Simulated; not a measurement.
Start from ZnS in the wurtzite structure (space group P6_3mc, No. 186; a = 3.8451 Å, c = 6.3057 Å). Axes: x lies along a and z along c of the hexagonal cell.

It is then changed as follows: the cell is stretched by 2.68 % along x with no lateral relaxation, atoms relaxed at fixed cell.

Levels (PAW): PBE (420 eV, without spin-orbit coupling); HSE06 (420 eV, without spin-orbit coupling).

The geometry is relaxed with PBE.

PBE band gap: 1.94 eV

### Question
Predict the band gap from HSE06.

### Answer
The band gap goes up by 1.21 eV (1.94 eV → 3.15 eV).

Single points use the geometry relaxed with PBE. The cells carry an imposed strain or load. Stability against distortions was not tested.
